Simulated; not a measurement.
Subject: the energy of the reaction as written. Reaction: 2 cell C → cell A + cell B. A negative value means that the right-hand side lies lower.

Cell A: a periodic stack of composition Co3Si22, 2.94 g/cm³, strained in plane, with a, b and their angle held at those of Si (diamond, Fd-3m); spin state with PBE: no moments, k-point mesh 9×9×1.
```yaml
crystal:
  lattice:
    - [3.86767, 0.00000, 0.00000]
    - [-1.93383, 3.34950, 0.00000]
    - [0.00000, 0.00000, 34.69514]
  atoms:
    - { symbol: Si, position: [0.00000, 0.00000, 0.99407] }
    - { symbol: Si, position: [0.33333, 0.66667, 0.01668] }
    - { symbol: Si, position: [0.33333, 0.66667, 0.08494] }
    - { symbol: Si, position: [0.66667, 0.33333, 0.10766] }
    - { symbol: Si, position: [0.66667, 0.33333, 0.17593] }
    - { symbol: Si, position: [0.00000, 0.00000, 0.19866] }
    - { symbol: Si, position: [0.00000, 0.00000, 0.26693] }
    - { symbol: Si, position: [0.33333, 0.66667, 0.28966] }
    - { symbol: Si, position: [0.33333, 0.66667, 0.35793] }
    - { symbol: Si, position: [0.66667, 0.33333, 0.38067] }
    - { symbol: Si, position: [0.66667, 0.33333, 0.44893] }
    - { symbol: Si, position: [0.00000, 0.00000, 0.47166] }
    - { symbol: Si, position: [0.00000, 0.00000, 0.53993] }
    - { symbol: Si, position: [0.33333, 0.66667, 0.56265] }
    - { symbol: Si, position: [0.33333, 0.66667, 0.63092] }
    - { symbol: Si, position: [0.66667, 0.33333, 0.65352] }
    - { symbol: Si, position: [0.66667, 0.33333, 0.72204] }
    - { symbol: Co, position: [0.00000, 0.00000, 0.73884] }
    - { symbol: Si, position: [0.33333, 0.66667, 0.75662] }
    - { symbol: Si, position: [0.00000, 0.00000, 0.80409] }
    - { symbol: Co, position: [0.33333, 0.66667, 0.82380] }
    - { symbol: Si, position: [0.66667, 0.33333, 0.84350] }
    - { symbol: Si, position: [0.33333, 0.66667, 0.89097] }
    - { symbol: Co, position: [0.66667, 0.33333, 0.90875] }
    - { symbol: Si, position: [0.00000, 0.00000, 0.92555] }
```

Cell B: a periodic stack of composition CoSi18, 2.51 g/cm³, strained in plane, with a, b and their angle held at those of Si (diamond, Fd-3m); spin state with PBE: no moments, k-point mesh 9×9×1.
```xyz
19
Lattice="3.8677 0.0000 0.0000 -1.9338 3.3495 -0.0001 0.0000 2.2320 28.7720" Properties=species:S:1:pos:R:3 pbc="T T T"
Si     0.0000    -0.0003    -0.1452
Si     0.0000     2.2327     0.6335
Si     0.0000     2.2326     3.0020
Si     1.9338     1.1161     3.7898
Si     1.9338     1.1161     6.1584
Si     1.9338     3.3491     6.9469
Si     1.9338     3.3491     9.3153
Si     0.0000     2.2326    10.1046
Si     0.0000     2.2325    12.4730
Si     1.9338     1.1161    13.2623
Si     0.0000     4.4655    15.6307
Si     1.9338     3.3491    16.4192
Si     1.9338     3.3491    18.7878
Si     0.0000     2.2326    19.5757
Si     0.0000     2.2325    21.9441
Si     0.0000     4.4655    22.7228
Si     0.0000     4.4651    25.1060
Co     1.9338     3.3486    25.6748
Si     0.0000     2.2320    26.2437
```

Cell C: a periodic stack of composition Co2Si20, 2.74 g/cm³, strained in plane, with a, b and their angle held at those of Si (diamond, Fd-3m); spin state with PBE: no moments, k-point mesh 9×9×1.
```
CELL_PARAMETERS angstrom
      3.86767     0.00000     0.00000
     -1.93383     3.34950     0.00000
      1.93387     1.11652    31.81496
ATOMIC_POSITIONS crystal
  Si 0.00353 0.00176 0.99519
  Si 0.32046 0.66023 0.01976
  Si 0.27063 0.63532 0.09431
  Si 0.58743 0.29372 0.11908
  Si 0.53778 0.26889 0.19354
  Si 0.85460 0.92730 0.21832
  Si 0.80481 0.90241 0.29277
  Si 0.12161 0.56081 0.31757
  Si 0.07200 0.53600 0.39202
  Si 0.38879 0.19440 0.41682
  Si 0.33901 0.16950 0.49127
  Si 0.65583 0.82791 0.51605
  Si 0.60617 0.80309 0.59051
  Si 0.92298 0.46149 0.61528
  Si 0.87314 0.43657 0.68982
  Si 0.19008 0.09504 0.71440
  Si 0.14083 0.07041 0.78898
  Co 0.46004 0.73002 0.81025
  Si 0.78174 0.39087 0.82765
  Si 0.41187 0.70593 0.88194
  Co 0.73357 0.36678 0.89934
  Si 0.05278 0.02639 0.92061
```

Plane-wave PAW calculations with the program, its PAW set soft_1, cutoff 420 eV. The structures are at rest with PBE, within the held lattices; other levels are single points on them. Neutral cells; Fermi-Dirac smearing of at most 0.05 eV in the solids, energies taken to zero width. The lattices are those relaxed with PBE or held as stated, so at other levels the solids can be strained, which adds to the spread. The stacks are relaxed till forces fall under 0.03 eV/Å. A dispersion term (D3(BJ), or D4 for r2SCAN) was computed beside these levels and is taken off wherever the name lacks it. Space groups of crystals are read within 0.01 Å. Static lattices, no vibrational contributions. The structures are the rest points that the relaxations reached, not proven lowest. No correction for cell size. Cell A has symmetry P-3m1 within 0.02 Å and got no random move, so less symmetric positions, which may lie lower, weren't tried. Cell C has symmetry R-3m within 0.02 Å and got no random move, so less symmetric positions, which may lie lower, weren't tried.

Levels: PBE, PBE+D3(BJ), LDA, PBEsol, RPBE.

Question: Do the levels agree on the sign?

Answer: uphill: PBE (0.06), LDA (0.06), RPBE (0.06); too close to call: PBE+D3(BJ) (-0.01), PBEsol (0.05) (values in eV; within 0.05 eV of zero counts as too close to call). The levels shown span 0.07 eV, from PBE+D3(BJ) (-0.01) to PBE (0.06).
